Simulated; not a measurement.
Rh: stress against strain

Rh (fcc, Fm-3m, 14.068 Å³/atom at rest) under an equal strain ε in the (111) plane with the normal axis free, as in a coherent film. PBE in a plane-wave DFT program (PAW, default set), 420 eV, 29×29×29 Γ-centred mesh, Fermi-Dirac smearing 0.10 eV; ions are relaxed within the symmetry of each cell. Stress is positive for a compressed cell.

Here s stands for strain and y for stress xx.

```csv
strain (%),stress xx (GPa)
-1.25,7.57
-0.83,4.89
-0.42,2.41
0.00,0.00
0.42,-2.28
0.83,-4.39
1.25,-6.44
2.50,?
```

Taking a straight line for y over the 7 complete rows: Means: s 0, y 0.251. About the means, the sum of products is -27.185 and the sum of squares of s is 4.8556; the slope is their ratio. Least squares gives y = 0.251 - 5.5986·s. Residuals (row less fit): 0.321, -0.008, -0.192, -0.251, -0.180, 0.006, 0.307; standard error 0.257 (degrees of freedom: 5). The slope gives the biaxial elastic modulus of this plane = 560 ± 12 GPa.

**Question.** What does the fit predict for y at s = 2.50, and how far is the calculated value from it?

**Answer.** y = 0.251 - 5.5986 × 2.50 = -13.746 GPa. The calculation gives -11.87 GPa, 1.876 GPa above the prediction (9.7 % of the range of y in the table). The row lies outside the fitted rows, so this is an extrapolation. From the scatter of the fitted rows alone, a prediction at this place has a standard error of 0.400 GPa, so the miss is 4.7 times that.

One order more, fitted to all 13 runs of the series, follows each within 0.05, so the miss is the next term of a smooth law. In a metal these values are sensitive to mesh and smearing; energies are taken to zero smearing, stresses follow the free energy. Rows are the converged runs of the series near zero and its far end; series whose fitted rows scatter by over a few per cent of the range, as at a crossing or softening among them, aren't shown in this form. Most that stay on the fit to the last digits aren't either.
